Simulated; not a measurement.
Base system: Li in the bcc (W type) structure (space group Im-3m, No. 229; a = 3.4352 Å; relaxed with 0.1 eV smearing). Axes: x, y, z lie along the cube axes.

Method: PBE, PAW, 420 eV (scalar-relativistic without spin-orbit coupling).

One thing is altered: every lattice vector is shortened by 2.00 %, atoms relaxed at fixed cell.

Predict the stress tensor and what it implies for the stiffness.

Stress of the strained cell less that of the base (GPa, compression positive):
```
    0.9     0.0     0.0
    0.0     0.9     0.0
    0.0     0.0     0.9
```

Then B = −ΔP/(ΔV/V₀) with ΔV/V₀ = -0.0588 gives secant stiffness values (nonlinear terms included at this strain): B ≈ 16 GPa.

No phonon test of stability was made.
